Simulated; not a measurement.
## Step by step: formation energy of TaNO (P2₁/c) from the elements

We look at the formation energy of TaNO (P2₁/c) from the elements. Reaction: Ta (bcc) + 1/2 O2 (gas) + 1/2 N2 (gas) → TaNO (P2₁/c). The sign is products less reactants. The value is per atom of the solid.

TaNO (P2₁/c), 12 atoms in the cell. Conventional cell: a = 5.0032 Å, b = 5.0609 Å, c = 5.2203 Å, α = γ = 90.00°, β = 99.72°.

The program with PAW potentials; structures come from PBE relaxations, nuclei static, no net charge. The program runs with its PAW set soft_1. Other levels take these structures, unless marked own geometry. A dispersion term (D3(BJ), or D4 for r2SCAN) was computed beside these levels and is taken off wherever the name lacks it. Space groups of crystals are read within 0.01 Å. Spin-orbit coupling is left out.

Total energies of the cells in eV, at zero smearing width. They compare only within one column; the weights balance every element.

```tsv
cell	atoms	weight	PBE	r2SCAN (own geometry)
TaNO (P2₁/c)	12	+1	-43551.86560	-43610.14744
Ta (bcc)	1	−4	-9933.23296	-9945.17336
O2 (gas)	2	−2	-1129.95062	-1131.97928
N2 (gas)	2	−2	-768.03289	-769.62876
```

PBE: (-43551.86560) − 4 × (-9933.23296) − 2 × (-1129.95062) − 2 × (-768.03289) = -22.967 eV; dividing by 12 atoms gives -1.91 eV/atom.

r2SCAN (own geometry): (-43610.14744) − 4 × (-9945.17336) − 2 × (-1131.97928) − 2 × (-769.62876) = -26.238 eV; dividing by 12 atoms gives -2.19 eV/atom.

What follows from the PBE value: A formula unit of TaNO has 3 atoms, so it forms with -1.9139 × 3 = -5.742 eV, or -554.0 kJ/mol at 96.485 kJ/mol per eV.
